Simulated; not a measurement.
## HfS2: Hf vacancy

The reference is a 9-atom supercell of HfS2 in the CdI2 type structure (space group P-3m1, No. 164; a = 3.6057 Å, c = 5.7676 Å; layered, stacked along the Cartesian z axis) at its relaxed geometry.

Now apply this change: one Hf atom is removed, atoms relaxed at fixed cell, starting from a slightly rattled geometry.

All numbers come from PBE-D3(BJ) (PAW, no spin-orbit coupling). k-mesh 5×5×5 (Γ-centred); smearing 0.01 eV (Fermi–Dirac).

```json
[
 {"quantity": "pressure", "base": "0.0 GPa", "changed": "-2.3 GPa", "shift": "-2.3 GPa"},
 {"quantity": "largest displacement of a host atom from its site in the perfect cell", "base": "–", "changed": "0.11 Å", "shift": "–"},
 {"quantity": "mean distance from the defect site to its nearest host atoms", "base": "2.54 Å", "changed": "2.47 Å", "shift": "-0.07 Å"}
]
```

Cost of the whole job for the changed cell (relaxation, final SCF and bands): very roughly 8 core-minutes.

The magnetic state is the one reached from the starting moments; the real material's order can differ, and small cells can't hold many antiferromagnetic ones. In so small a cell the defect repeats every few ångströms: this is an ordered compound, not a dilute defect. A case with no gap was solved on a k-mesh chosen for an insulator, which is coarse for it. The defect cell is spin-polarised and ends with 2.6 μB, a fractional moment that hangs on the mesh and smearing.
